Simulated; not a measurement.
BeTe under load (space group Imm2), PBEsol with spin-orbit coupling, rigid bands. Condition of this run: uniaxial stress along [110] of 2 GPa (compression positive) (the target of the relaxation). Band gap 1.41 eV, N_c = 1.64e19 cm⁻³ and N_v = 5.01e18 cm⁻³ at 300 K, conductivity masses along z (a = (-0.03, 2.78, 2.82) Å; b = (2.78, -0.03, 2.82) Å; c = (2.75, 2.75, 0.00) Å) of 0.269 mₑ (electrons) and 0.386 mₑ (holes). Take k_BT = 0.02585 eV.

**Question.** Find the intrinsic carrier density and the intrinsic Fermi level.

**Answer.** n_i = √(N_c N_v) exp(−E_g/2k_BT) = 9.06e18 × exp(−27.27) = 1.3e7 cm⁻³. The level lies (k_BT/2) ln(N_v/N_c) = -15 meV from mid-gap (positive towards the conduction band). Each 0.1 eV added to the gap lowers n_i by a factor of 6.9.

**Question.** What thermal injection velocity √(2k_BT/πm) limits a ballistic channel along the direction named?

**Answer.** 1.04e7 cm/s for electrons and 8.66e6 cm/s for holes, a ratio of √(m_h/m_e) = 1.20, for dilute carriers.

**Question.** A film of it is 2 nm thick, with its normal along the direction named. Estimate the confinement energies in an infinite well.

**Answer.** ħ²π²/(2m t²) = 0.376 eV·nm²/(m/mₑ × t²) gives 349 meV for electrons and 244 meV for holes, so the gap would widen to about 2.00 eV. Finite barriers and nonparabolic bands lower this, and with several valleys or bands the heaviest mass along the normal sets the lowest level, not this average.

Rigid bands with the computed gap; masses take one relaxation time for all states.
